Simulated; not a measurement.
Si with two functionals, pressure 3 GPa

The parent structure is Si in the diamond structure (space group Fd-3m, No. 227; a = 5.4699 Å).

(Cell as relaxed with PBE.)

Levels (PAW, earlier PAW set): PBE (420 eV, scalar-relativistic without spin-orbit coupling); r2SCAN (500 eV, no spin-orbit coupling).

Each level relaxes its own structure.

| base | PBE | r2SCAN |
|---|---|---|
| volume per atom | 20.46 Å³ | 20.17 Å³ |
| lattice parameter a | 5.470 Å | 5.444 Å |
| band gap | 0.61 eV | 0.78 eV |

Perturbation: a hydrostatic pressure of 3 GPa.

| quantity | PBE | r2SCAN |
|---|---|---|
| hole mass (degenerate bands, along [100]) | 0.17, 0.26, 0.26 mₑ (at Γ) | … |
| valley order (the lowest conduction-band minima on the path, energy above the VBM, named in the base's zone) | a point along ⟨100⟩, about 1.0 Å⁻¹ from Γ 0.56 eV; L along ⟨111⟩ 1.57 eV | … |
| smallest direct gap | 2.56 eV | … |
| volume per atom | 19.82 Å³ | … |

### Question
What does r2SCAN give?

### Answer

- hole mass (degenerate bands, along [100]), r2SCAN: 0.18, 0.25, 0.25 mₑ (at Γ)
- valley order (the lowest conduction-band minima on the path, energy above the VBM, named in the base's zone), r2SCAN: a point along ⟨100⟩, about 1.0 Å⁻¹ from Γ 0.72 eV; L along ⟨111⟩ 1.96 eV
- smallest direct gap, r2SCAN: 2.75 eV
- volume per atom, r2SCAN: 19.59 Å³

Both order the valleys alike; PBE's smallest direct gap lies 0.19 eV below r2SCAN's; PBE's volume per atom lies 0.23 Å³ above r2SCAN's (1.2 %). Neither level is exact; r2SCAN is the comparison here, not a measurement.

Load acts through the strain it causes; cell and atoms are relaxed under it. Effective masses come from finite differences of ±0.01 Å⁻¹. No phonon test of stability was made. Silicon turns to the denser β-tin phase only at pressures well above 3 GPa, so the diamond structure is still the right one here.
